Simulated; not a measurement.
The starting structures come from a database of crystals and need not be the phases stable at ambient conditions.

# Evanescent states of Cs2PdCl4 (P4/mmm, not sure to be the ambient phase, 7 atoms a cell, 37.6 Å³ an atom) along the normal of (001)

The numbers are results of r2SCAN (plane waves, PAW), not measurements.

The gap is the functional's own. No spin-orbit coupling. Mid-gap values are interpolated on the energy grid.

Energies count from the valence-band top; κ is the least over a 4×4 mesh across the current.

```tsv
E (eV)	κ (1/Å)	where
0.06	0.208	off Γ
0.17	0.311	off Γ
0.28	0.358	off Γ
0.39	0.390	Γ
0.49	0.415	Γ
0.60	0.434	Γ
0.71	0.450	Γ
0.82	0.463	Γ
0.94	0.473	Γ
1.04	0.482	Γ
1.16	0.488	Γ
1.26	0.494	Γ
1.38	0.497	Γ
1.49	0.500	Γ
1.59	0.498	Γ
1.71	0.496	Γ
1.81	0.492	Γ
1.93	0.489	Γ
```

Question: How thick must the barrier be to attenuate the transmission by 10^4 when the electrodes' Fermi level lies at 1.16 eV, and what attenuation does that film give at 0.28 eV?

Answer: d = 4 ln 10 / (2 × 0.488) = 9.4 Å. At 0.28 eV it gives 4 × 0.358/0.488 = 2.9 decades.
